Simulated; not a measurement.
# A self-consistent single point of Fe2O3 (R-3c, 10 atoms in the cell) with the unnamed code

Method of the run: LDA (PW92)+U, harder PAW files (source: dft) made with PBE (plane waves; the unnamed code).

The input file:

Unnamed-code input:
```yaml
crystal:
  lattice:
    - [2.53984000, 1.46637700, 4.58041400]
    - [-2.53984000, 1.46637700, 4.58041400]
    - [0.00000000, -2.93275400, 4.58041400]
  atoms:
    - { symbol: Fe, position_ang: [0.00000000, -0.00000000, 11.74628849], spin: 4.0 }
    - { symbol: Fe, position_ang: [0.00000000, 0.00000000, 1.99495351], spin: 4.0 }
    - { symbol: Fe, position_ang: [0.00000000, -0.00000000, 8.86557451], spin: 4.0 }
    - { symbol: Fe, position_ang: [-0.00000000, 0.00000000, 4.87566749], spin: 4.0 }
    - { symbol: O, position_ang: [-0.77566714, 1.58925939, 5.72551750] }
    - { symbol: O, position_ang: [0.77566714, -1.58925939, 8.01572450] }
    - { symbol: O, position_ang: [-0.98850573, -1.46637700, 5.72551750] }
    - { symbol: O, position_ang: [0.98850573, 1.46637700, 8.01572450] }
    - { symbol: O, position_ang: [1.76417286, -0.12288239, 5.72551750] }
    - { symbol: O, position_ang: [-1.76417286, 0.12288239, 8.01572450] }
basis:
  ecutwfc: 930.0 eV
kpoints:
  mp_grid: { grid: [5, 5, 5] }
hamiltonian:
  xc: lda
  pseudopotentials: { kind: paw, source: dft }
  hubbard:
    sites:
      - { species: Fe, l: d, u_eff: 5.3 }
    projectors: ortho-atomic
magnetization:
  spin_polarized: true
scf:
  occupations: { method: gaussian, width: 0.05 eV }
output:
  forces: true
  eigenvalues: true
  stress: true
```

Output (repeated stretches shortened):

```
WARN dft: RAYON_NUM_THREADS=1 ignored (pool sized by the plan → 1); use --threads N
Pseudopotentials: kind: paw
Pseudopotential: Fe, paw, valence charge 16
Pseudopotential: O, paw, valence charge 6
Crystal: 10 atoms, lattice volume = 102.355 Å³
Basis set: ecut = 930 eV, 6623 PW (Γ)
Bands: 70, of which v1, the nominal top of the filled ones, is band 50 counted from 1 (49 counted from 0)
Symmetry: 12 space group operations
Space group: R-3c (ITA 167), of the structure as read, at distance tolerance 4.7e-5 Å
Magnetic group: BNS 167.103 (UNI 1333), of the structure as read, at distance tolerance 4.7e-5 Å
k-points: 19 of 125
PAW frozen core: Fe, regenerated for the run's functional, and the local potential with it
PAW frozen core: O, regenerated for the run's functional, and the local potential with it
Initial density: superposition of atomic densities (chi_scale 0.1, normalization cell, long waves kept (reshape's long-wave potential 0.01 eV rms))
Starting moments: Σ|m| = 16 μB on 4 of 10 sites
Initial wavefunctions: pseudopotential atomic-orbital guess
Eigensolver: davidson
Functional: x = slater, c = lda
SCF iter   1: F=—  HF=-21004.674155 eV  |F-HF|=—  |Δ(HF+E_count)|=         —  Δρ=6.76e-2 (↑6.08e-2 ↓6.76e-2)  dr2=6.98e0  dr2_m=1.72e0  M=18.153 μB ∫|m|=18.153 μB  β_m=1.00  ethr=3.10e-3  ⟨swp⟩=5.8  Hψ=9115  notcnv=0  defer=33
all-band conjugate gradients solve this SCF's bands
preconditioner: auto → Kerker (q_TF=auto, 2.718 Å⁻¹)
spin=Collinear: Kerker preconditioning applied to the charge; magnetization (m = ρ↑ − ρ↓) channel mixes plain (no charge-response kernel on spin).
SCF iter   2: F=—  HF=-21005.289391 eV  |F-HF|=—  |Δ(HF+E_count)|=   6.15e-1  Δρ=4.30e-2 (↑4.30e-2 ↓3.70e-2)  dr2=1.59e0  dr2_m=1.09e0  M=20.000 μB ∫|m|=20.000 μB  β_m=1.00  ethr=3.10e-3  ⟨swp⟩=2.1  Hψ=4313  notcnv=0  defer=270
preconditioner: auto → Resta (q_TF=auto, 2.718 Å⁻¹)
   [... lines left out ...]
SCF iter  11: F=—  HF=-21005.782767 eV  |F-HF|=—  |Δ(HF+E_count)|=   1.30e-4  Δρ=1.54e-4 (↑4.39e-5 ↓1.54e-4)  dr2=2.49e-5  dr2_m=4.51e-6  M=20.000 μB ∫|m|=20.000 μB  β_m=0.88  ethr=5.35e-8  ⟨swp⟩=1.6  Hψ=3520  notcnv=0  defer=261
SCF iter  12: F=—  HF=-21005.782779 eV  |F-HF|=—  |Δ(HF+E_count)|=   1.28e-5  Δρ=3.09e-5 (↑1.32e-5 ↓3.09e-5)  dr2=1.83e-6  dr2_m=1.98e-7  M=20.000 μB ∫|m|=20.000 μB  β_m=0.94  ethr=2.49e-8  ⟨swp⟩=2.2  Hψ=3811  notcnv=0  defer=261
SCF iter  13: F=—  HF=-21005.782779 eV  |F-HF|=—  |Δ(HF+E_count)|=   2.45e-7  Δρ=8.13e-6 (↑7.53e-6 ↓8.13e-6)  dr2=1.52e-7  dr2_m=1.88e-8  M=20.000 μB ∫|m|=20.000 μB  β_m=0.93  ethr=1.83e-9  ⟨swp⟩=2.1  Hψ=3077  notcnv=0  defer=261
SCF iter  14: F=-21005.782779 eV  HF=-21005.782779 eV  |F-HF|=2.98e-8  |Δ(HF+E_count)|=   1.81e-8  Δρ=4.78e-6 (↑3.55e-6 ↓4.78e-6)  dr2=4.23e-8  dr2_m=4.07e-9  M=20.000 μB ∫|m|=20.000 μB  ethr=1.00e-10  ⟨swp⟩=10.1  Hψ=10108  notcnv=0
SCF 1 converged in 14 iterations: F = -21005.782779 eV  dr2 = 4.23e-8
WARN: an SCF from antiferromagnetic starting moments (-4.07, -4.07, 4.07, 4.07, 0.00, 0.00, 0.00, 0.00, 0.00, 0.00 Bohr magnetons, atom by atom) was not made, …
SCF converged after 14 iterations
Magnetization: 20.0000 μB (60.0000 up, 40.0000 down)
Absolute magnetization: 20.0000 μB (∫|ρ↑−ρ↓|, with the PAW one-centre terms)
Spin contamination: 0.0104 ħ² per cell (⟨S²⟩ above its minimum at these occupations)
Per-site moments (μB) at R_I (Å): [(3.930292743914717, 0.8093466929404133), (3.930292743914717, 0.8093466929404132), (3.9302927439147095, 0.8093466929404132), (3.9302927439147086, 0.8093466929404132), (0.38584831091779687, 0.8093466929404133), [...]
Free energy (F): -21005.782779 eV
Harris-Foulkes:  -21005.782779 eV  (|F-HF|=2.98e-8)
Internal energy: -21005.782779 eV  (E = F + TS)
E sigma→0 (E₀):  -21005.782779 eV
Fermi energy:    11.305393 eV
--- Per-component energies (eV) ---
  E_band       = -1421.483918
  E_kinetic    = 3780.854565
  E_local      = -14907.593364  (includes V_loc(G=0)·N_el)
  E_nonlocal   = 2536.529827
  E_hartree    = 4550.050586
  E_xc         = -1103.995375
  E_vxc        = -1435.633842  (∫ρ·V_xc dr)
  E_hubbard    = 6.633258  (on-site DFT+U / exact-exchange correction)
  E_vhub       = -47.753661  (the Hubbard potential's part of the band-sum identity)
  E_paw        = -5562.100266  (= ΣΔE_a)
  E_vpaw       = -448.003516  (= ΣTr[D̂ρ^β])
  E_aug_tail   = 0.000119  (compensation charges beyond the density's cutoff)
  E_ewald      = -10308.345569
  E_core_change = 2.183440  (= ΣΔE_core)
   [... lines left out ...]
        0.000000      -2.704144      -0.000000
       -0.000000      -0.000000      -3.615702
  P = ⅓ Tr σ = -3.0080 GPa (-30.080 kbar)
  The stress holds the Pulay correction. Without it, at fixed plane waves, as pw.x and ABINIT print it: P = -3.0267 GPa
--- Band table (eV; the first three rows and the last of 38) ---
  k-point 0 ↑: bands = ["-80.1829", "-80.1805", "-80.1796", "-80.1770", "-46.5292", "-46.5232", "-46.5187", "-46.5187", "-46.5166", "-46.5166", "-46.4995", "-46.4992", "-46.4983", "-46.4983", "-46.4946", "-46.4946", "-8.3118", "-6.9160", "-6.9160", [...]
  k-point 1 ↑: bands = ["-80.1825", "-80.1806", "-80.1799", "-80.1774", "-46.5291", "-46.5236", "-46.5188", "-46.5182", "-46.5169", "-46.5144", "-46.5014", "-46.4997", "-46.4977", "-46.4972", "-46.4959", "-46.4944", "-8.1611", "-6.9361", "-6.9020", [...]
  k-point 2 ↑: bands = ["-80.1818", "-80.1811", "-80.1796", "-80.1784", "-46.5274", "-46.5250", "-46.5192", "-46.5189", "-46.5148", "-46.5115", "-46.5020", "-46.5020", "-46.4992", "-46.4965", "-46.4955", "-46.4944", "-7.7631", "-7.2734", "-6.8903", [...]
  k-point 18 ↓: bands = ["-75.3202", "-75.3199", "-75.3162", "-75.3160", "-41.8248", "-41.8242", "-41.8120", "-41.8095", "-41.8047", "-41.8029", "-41.7954", "-41.7949", "-41.7835", "-41.7815", "-41.7794", "-41.7766", "-6.8252", "-6.6750", "-5.9727", [...]
Occupation matrices written to occupation_matrices
```

The run converged in 14 iterations.

The starting cell comes from a database of computed structures (which also holds hypothetical and non-ambient phases and stackings), without a prior relaxation at this level. Its lattice was rescaled by a random factor within 2.5 % of one. The magnetic order is ferromagnetic, as typed in the input, whereas the ground state of hematite (this R-3c phase) is antiferromagnetic; other orders were not run here. With U or open f shells several self-consistent states can exist. The program warned that, by what it read of turns of the moments, another magnetic order lies lower. With a pressure of about -3 GPa the cell is away from its equilibrium volume at this level. The unnamed code's pressure includes its estimate of the finite-basis (Pulay) stress.

These are the values that this program gave, and no reference: magnets with a U can end in a higher state.

Cost on one core of a shared machine: roughly 40 s.
